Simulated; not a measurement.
Consider the following.

```
ZnCu2SnBr4
1.0
   -3.41038     3.41038     5.49719
    3.41038    -3.41038     5.49719
    3.41038     3.41038    -5.49719
Cu Zn Sn Br
2 1 1 4
Cartesian
  0.00000   0.00000   0.00000
  3.41038   0.00000   2.74859
  0.00000   3.41038   2.74859
  0.00000   0.00000   5.49719
  2.27908  -1.50512   4.34506
  1.13130   4.91550  -1.15213
  1.90526   1.13130   1.15213
  1.50512   2.27908   6.64932
```

No spin polarisation.

The values are results of PBE (PAW, spin-orbit coupling left out), not measurements. Settings: 7×7×7 k-points, 0.05 eV Fermi–Dirac smearing.

Task: Predict the gap character, smallest direct gap, band gap and space group.

Result: 
```json
{
 "gap_character": "indirect, M → P",
 "smallest_direct_gap": "0.93 eV",
 "band_gap": "0.52 eV",
 "space_group": "I-4 (No. 82)"
}
```

Stability against distortions was not tested. No Hubbard U is applied. The final runs are not spin-polarised. The cell was made from ZnCu2SnSe4 by this change: Se → Br; the result is a hypothetical phase, not in the database extracts checked. ZnCu2SnBr4 changed shape or symmetry markedly on relaxing and may have left the parent's structure type.
